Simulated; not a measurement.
Start from PtS2 in the CdI2 type structure (space group P-3m1, No. 164; layered, stacked along the Cartesian z axis).

```
PtS2
1.0
    3.58364     0.00000     0.00000
   -1.79182     3.10352     0.00000
    0.00000     0.00000     4.65679
Pt S
1 2
Direct
  0.00000   0.00000   0.00000
  0.66667   0.33333   0.25897
  0.33333   0.66667   0.74103
```

Cartesian axes are those of the cell as printed.

Level of theory: PBE-D3(BJ) (plane waves to 420 eV, PAW, without spin-orbit coupling).

Base values:

The volume per atom comes out as 17.26 Å³ and the band gap is zero. The gap character comes out as absent. The pressure is 0.0 GPa.

Perturbation: compressive biaxial strain of 2.50 % in the plane normal to [001], as in epitaxy on a mismatched substrate; the out-of-plane cell vector and the atoms relax.

### Question
Estimate the effect on the volume per atom, band gap, gap character, valence-band top at Γ and pressure.

### Answer
The volume per atom drops by 0.04 Å³ to 17.22 Å³; the band gap changes from zero to 0.32 eV; the gap character becomes indirect, Γ → k = (0, 0.267, 0.300) in the run's primitive reciprocal basis (base: absent); the valence-band top at Γ (three highest levels, from the VBM) amounts to 0.00, -1.32, -1.32 eV; the pressure (mean of the normal stresses, compression positive) goes from zero to 4.0 GPa.

Spin-orbit coupling, missing from the scalar runs, can matter with Pt. Stability against distortions was not tested. The final runs are not spin-polarised. A zero or small gap of PtS2 can be the functional's error rather than a property of the material.

The program is an electronic-structure code.
